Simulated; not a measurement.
## Converging the k-point mesh: a (001) slab of Lu (cut from a parent of space group no. 194; 4 atoms in the cell)

```
CELL_PARAMETERS angstrom
      3.48250     0.00000     0.00000
     -1.74125     3.01593     0.00000
      0.00000     0.00000    22.28341
ATOMIC_POSITIONS crystal
  Lu 0.66667 0.33333 0.43805
  Lu 0.33333 0.66667 0.31413
  Lu 0.66667 0.33333 0.68586
  Lu 0.33333 0.66667 0.56196
```

Method: PBE (plane waves, PAW).

Base settings: basis.ecutwfc = 420 eV; kpoints.mp_grid.grid = 10 10 1; hamiltonian.xc = pbe; hamiltonian.pseudopotentials = {kind: paw} (the program's default PAW files); scf.occupations.method = gaussian; scf.occupations.width = 0.1 eV.

Only quantities that move along the ladder and can be compared are tabulated.

The count of work is k-points × plane waves × bands × iterations; it is no time. 

The starting cell has typed, rounded lattice constants, without a prior relaxation at this level. The slab is cut from that crystal, and its faces are unrelaxed. Its lattice was rescaled by up to half a per cent.

```csv
kpoints.mp_grid.grid,free energy less the last step's (meV/atom),largest difference of a force vector from the last step's (eV/Å),count of work / last
2 2 1,-475.06,0.189,0.034
3 3 1,54.30,0.123,0.034
4 4 1,31.89,0.056,0.050
5 5 1,1.60,0.022,0.062
6 6 1,-4.09,0.023,0.087
7 7 1,0.94,0.030,0.091
8 8 1,0.47,0.014,0.12
9 9 1,-1.80,0.020,0.15
10 10 1,0.80,0.006,0.16
11 11 1,0.55,0.006,0.20
13 13 1,-0.05,0.006,0.24
15 15 1,0.01,0.004,0.34
17 17 1,0.04,0.002,0.41
20 20 1,0.01,0.000,0.55
24 24 1,0.01,0.000,0.76
28 28 1,0.00,0.000,1.0
```

Coarsest kpoints.mp_grid.grid that holds the free energy within 5 meV/atom of the last step, with all finer ones: 5 5 1, at 0.062 of the last step's count of work; the step before is off by 32 meV/atom.

Coarsest kpoints.mp_grid.grid that holds the forces within 0.01 eV/Å of the last step, with all finer ones: 10 10 1, at 0.16 of the last step's count of work; the step before is off by 0.020 eV/Å.

Keys are those of the program.
